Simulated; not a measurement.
## A computed series for NaOH: response to strain

The parent structure is NaOH (space group P2_1/m, No. 11; layered, stacked along the Cartesian z axis).

```
NaOH
1.0
    3.40455     0.00000     0.00000
    0.00000     3.37085     0.00000
   -1.68728     0.00000     5.44201
Na H O
2 2 2
Direct
  0.66059   0.25000   0.81883
  0.33941   0.75000   0.18117
  0.96159   0.25000   0.42060
  0.03841   0.75000   0.57940
  0.13150   0.75000   0.75840
  0.86850   0.25000   0.24160
```

Cartesian axes are those of the cell as printed.

Strains are applied to the cell and any free atomic positions relax; under biaxial strain the out-of-plane vector relaxes too.

Levels (PAW): PBEsol (420 eV, no SOC); HSE06 (420 eV, no spin-orbit coupling).

Band gaps by level, all at the geometries relaxed with PBEsol:

```json
[
 {"case": "base", "PBEsol": "2.99 eV", "HSE06": "4.83 eV"},
 {"case": "biaxial strain −2.12 %, plane normal [001], relaxed out of plane", "PBEsol": "3.04 eV", "HSE06": "___"},
 {"case": "biaxial strain +0.88 %, plane normal [001], relaxed out of plane", "PBEsol": "2.97 eV", "HSE06": "___"},
 {"case": "uniaxial strain ε_xx = −1.60 %", "PBEsol": "3.05 eV", "HSE06": "___"},
 {"case": "uniaxial strain ε_zz = +3.75 %", "PBEsol": "2.84 eV", "HSE06": "___"}
]
```

Question: Complete the table.

Answer: 
- biaxial strain −2.12 %, plane normal [001], relaxed out of plane, HSE06: 4.90 eV
- biaxial strain +0.88 %, plane normal [001], relaxed out of plane, HSE06: 4.80 eV
- uniaxial strain ε_xx = −1.60 %, HSE06: 4.91 eV
- uniaxial strain ε_zz = +3.75 %, HSE06: 4.67 eV

Single points use the geometry relaxed with PBEsol. HSE06 gaps are upper bounds (no full band path). No phonon test of stability was made. No dispersion term is included in the PBEsol runs.
